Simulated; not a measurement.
Functionals compared on a constructed model of the (100) surface of silicon, top plane replaced by N dimers, 2x1 (bottom of the slab: dihydride, held), in the program (plane waves, PAW). The structure was relaxed with PBE; the other rows are single points on it. Cutoff 420 eV (500 eV for r2SCAN).

Set-up: 20 atoms, 10.0 Å thick at the start with caps and adatoms (thin: gaps and levels are the slab's own); mesh 4x7x1; 0.025 eV smearing; dipole correction on; 8 atoms held, the rest relaxed; symmetry of the start imposed; no spin (no spin-polarised run to compare, though such a face may carry moments), no spin-orbit, no U. The slab shows no gap on its mesh. It is one candidate, not shown to be the stable structure of the face. These notes are the PBE run's.

```tsv
functional	work function of the top face (eV)	rough cost of the single point
PBE	4.76	–
r2SCAN	4.91	very roughly 2.1 core-minutes
```

The program is a first-principles code.
